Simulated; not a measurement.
# Bare Be wire along [11-20], 19 atoms a period

These are PBE (plane waves to 420 eV, PAW) values and carry that method's errors. Mesh 1×1×28. No spin polarisation. Periodic along z alone, with about 11 Å of vacuum beside it. An idealised model, cut from the bulk lattice. Only distortions within the start's symmetry and period were free. Buckling under compression is shut out by symmetry and the short period.

period along the axis (19 atoms): 2.196 Å
largest distance between nuclei across the axis: 7.89 Å
energy over the bulk Be: +465 meV/atom
PBE gap: none (under 0.01 eV)
work function (PBE): 4.97 eV
axial stiffness dF/dε: 230 nN

```xyz
19
Lattice="19.0000 0.0000 0.0000 0.0000 18.5000 0.0000 0.0000 0.0000 2.1962" Properties=species:S:1:pos:R:3 pbc="T T T"
Be     5.7712     9.2500     0.0000
Be     6.9186     7.4158     2.1962
Be     6.9186    11.0842     2.1962
Be     7.6135     5.7026     1.0981
Be     7.5925     9.2500     1.0981
Be     7.6135    12.7974     1.0981
Be     9.0166     7.3939     1.0981
Be     9.0166    11.1061     1.0981
Be     9.4300     5.3934     0.0000
Be     9.4609     9.2500     0.0000
Be     9.4300    13.1066     0.0000
Be    10.8827     7.5239     2.1962
Be    10.8827    10.9761     2.1962
Be    11.1955     5.7729     1.0981
Be    11.4247     9.2500     1.0981
Be    11.1955    12.7271     1.0981
Be    12.7126     7.4893     1.0981
Be    12.7126    11.0107     1.0981
Be    13.3329     9.2500     0.0000
```
